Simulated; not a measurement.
Starting structure for H on the 1x1 (111) surface of fcc Pd, one in a 3x3 cell, started at the site 'bridge Pd-Pd (span 2.8 Å)'.

```
CELL_PARAMETERS angstrom
      8.36583     0.00000     0.00000
     -4.18292     7.24502     0.00000
      0.00000     0.00000    26.00000
ATOMIC_POSITIONS crystal
  Pd 0.11111 0.22222 0.36893
  Pd 0.11111 0.55556 0.36893
  Pd 0.11111 0.88889 0.36893
  Pd 0.44444 0.22222 0.36893
  Pd 0.44444 0.55556 0.36893
  Pd 0.44444 0.88889 0.36893
  Pd 0.77778 0.22222 0.36893
  Pd 0.77778 0.55556 0.36893
  Pd 0.77778 0.88889 0.36893
  Pd 0.22222 0.11111 0.45653
  Pd 0.22222 0.44444 0.45653
  Pd 0.22222 0.77778 0.45653
  Pd 0.55556 0.11111 0.45653
  Pd 0.55556 0.44444 0.45653
  Pd 0.55556 0.77778 0.45653
  Pd 0.88889 0.11111 0.45653
  Pd 0.88889 0.44444 0.45653
  Pd 0.88889 0.77778 0.45653
  Pd 0.00000 0.00000 0.54347
  Pd 0.00000 0.33333 0.54347
  Pd 0.00000 0.66667 0.54347
  Pd 0.33333 0.00000 0.54347
  Pd 0.33333 0.33333 0.54347
  Pd 0.33333 0.66667 0.54347
  Pd 0.66667 0.00000 0.54347
  Pd 0.66667 0.33333 0.54347
  Pd 0.66667 0.66667 0.54347
  Pd 0.11111 0.22222 0.63107
  Pd 0.11111 0.55556 0.63107
  Pd 0.11111 0.88889 0.63107
  Pd 0.44444 0.22222 0.63107
  Pd 0.44444 0.55556 0.63107
  Pd 0.44444 0.88889 0.63107
  Pd 0.77778 0.22222 0.63107
  Pd 0.77778 0.55556 0.63107
  Pd 0.77778 0.88889 0.63107
  H  0.11111 0.05556 0.67107
```

All values below come from PBE (plane waves to 420 eV, PAW).

Slab: 37 atoms, 6.8 Å thick at the start under the adsorbate (thin: gaps and levels are the slab's own); k 4x4x1, smearing 0.1 eV, dipole-corrected; 18 atoms held, the rest relaxed; held to the start's symmetry, so lower structures may exist; no spin, no spin-orbit, no U, no dispersion correction. Held atoms (counted from 1): 1, 2, 3, 4, 5, 6, 7, 8, 9, 10, 11, 12, 13, 14, 15, 16, 17, 18.

Task: Which atoms move most when this structure relaxes, how far, and what energy is gained?

Result: the energy falls by 0.17 eV. At the end it is bonded to 3 Pd. In PBE it is, or lies within 0.03 eV of, the lowest of the starts that converged. Moves over a fifth of the largest (Å, atoms counted from 1):

```tsv
atom	Δx	Δy	Δz
H37	0.69	0.40	-0.23
```

Path of the relaxation:

```json
[
 {"step": "1", "E − E_final (eV)": "0.172", "largest force component (eV/Å)": "0.285"},
 {"step": "2", "E − E_final (eV)": "0.152", "largest force component (eV/Å)": "0.096"},
 {"step": "3", "E − E_final (eV)": "0.143", "largest force component (eV/Å)": "0.085"},
 {"step": "4", "E − E_final (eV)": "0.116", "largest force component (eV/Å)": "0.182"},
 {"step": "6", "E − E_final (eV)": "0.014", "largest force component (eV/Å)": "0.126"},
 {"step": "7", "E − E_final (eV)": "0.012", "largest force component (eV/Å)": "0.219"},
 {"step": "8", "E − E_final (eV)": "0.000", "largest force component (eV/Å)": "0.008"},
 {"step": "9", "E − E_final (eV)": "0.000", "largest force component (eV/Å)": "0.008"}
]
```
